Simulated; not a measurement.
A set of cells, compared by their work function (top / bottom face where they differ).

Cell A: a slab of Mo (bcc, Im-3m) cut along (110), 21 atoms, oblique cell of 6.32 × 5.48 Å (28.3 Å²), symmetry Cm within 0.02 Å, 10.7 Å thick under 16 Å of vacuum, in-plane vectors held at the crystal's; planes from bottom to top: Mo4 × 5 | Cl; added, foreign or displaced atoms, above the top plane: Cl bound to 3 Mo at 2.49–2.60 Å; spin state with PBE: run without spin, k-point mesh 9×10×1.
```yaml
crystal:
  lattice:
    - [6.32217, 0.00000, 0.00000]
    - [3.16109, 4.47045, 0.00000]
    - [0.00000, 0.00000, 26.83601]
  atoms:
    - { symbol: Mo, position: [0.00112, 0.99844, 0.30171] }
    - { symbol: Mo, position: [0.50050, 0.99840, 0.30171] }
    - { symbol: Mo, position: [0.00000, 0.49995, 0.30137] }
    - { symbol: Mo, position: [0.50133, 0.49730, 0.30127] }
    - { symbol: Mo, position: [0.75065, 0.49877, 0.38097] }
    - { symbol: Mo, position: [0.25054, 0.49882, 0.38095] }
    - { symbol: Mo, position: [0.75047, 0.99908, 0.38090] }
    - { symbol: Mo, position: [0.25069, 0.99863, 0.38045] }
    - { symbol: Mo, position: [0.00026, 0.99894, 0.46481] }
    - { symbol: Mo, position: [0.50069, 0.99916, 0.46481] }
    - { symbol: Mo, position: [0.00145, 0.49711, 0.46429] }
    - { symbol: Mo, position: [0.49984, 0.50034, 0.46429] }
    - { symbol: Mo, position: [0.75183, 0.49752, 0.54889] }
    - { symbol: Mo, position: [0.25064, 0.49754, 0.54891] }
    - { symbol: Mo, position: [0.75302, 0.99405, 0.54675] }
    - { symbol: Mo, position: [0.24964, 0.00077, 0.54835] }
    - { symbol: Mo, position: [0.00742, 0.98894, 0.62924] }
    - { symbol: Mo, position: [0.50360, 0.98891, 0.62924] }
    - { symbol: Mo, position: [0.98732, 0.52538, 0.62998] }
    - { symbol: Mo, position: [0.50839, 0.48316, 0.62607] }
    - { symbol: Cl, position: [0.16811, 0.16380, 0.70075] }
```

Cell B: a slab of Mo (bcc, Im-3m) cut along (110), 6 atoms, oblique cell of 3.16 × 2.74 Å (7.1 Å²), symmetry Cm within 0.02 Å, 10.7 Å thick under 16 Å of vacuum, in-plane vectors held at the crystal's; planes from bottom to top: Mo × 5 | Cl; added, foreign or displaced atoms, above the top plane: Cl bound to 3 Mo at 2.43–2.56 Å; spin state with PBE: run without spin, k-point mesh 18×21×1.
```xyz
6
Lattice="3.1611 0.0000 0.0000 1.5805 2.2352 0.0000 0.0000 0.0000 26.8360" Properties=species:S:1:pos:R:3 pbc="T T T"
Mo     0.0002     0.0037     8.0892
Mo     1.5804     0.0047    10.2226
Mo     0.0000     0.0031    12.4658
Mo     1.5801    -0.0087    14.7034
Mo     0.0001    -0.0702    16.9104
Cl     1.5808     0.6263    18.7968
```

Computed with an electronic-structure code (plane waves, PAW), the program's default PAW set, cutoff 420 eV, 500 eV for r2SCAN. The structures are at rest with PBE, within the held lattices; other levels are single points on them. Neutral cells; Fermi-Dirac smearing of at most 0.10 eV in the solids, energies taken to zero width. The lattices are those relaxed with PBE, so at other levels the solids can be strained, which adds to the spread. Larger cells are relaxed from a start prepared with the learned potential CHGNet till forces fall under 0.03 eV/Å, which some starts already meet. The structures are the rest points that the relaxations reached, not proven lowest. No Hubbard U is applied. Values are for these cell sizes. Spin-orbit coupling is left out. A dispersion term ran beside these levels; it doesn't touch the electrons. Vacuum level less Fermi level; the slabs are metallic.

What does PBE give for the work function (top / bottom face where they differ) of each cell (eV)?


```tsv
system	PBE
A	4.43 / 4.53
B	4.24 / 4.57
```

With PBE the top face's value of A exceeds that of B by 0.19 eV.

Does the picture change with the functional?


```csv
cell,r2SCAN
A,4.46 / 4.55
B,4.35 / 4.60
```

With r2SCAN the top face's value of A exceeds that of B by 0.11 eV.

The program is a code for electronic structure.
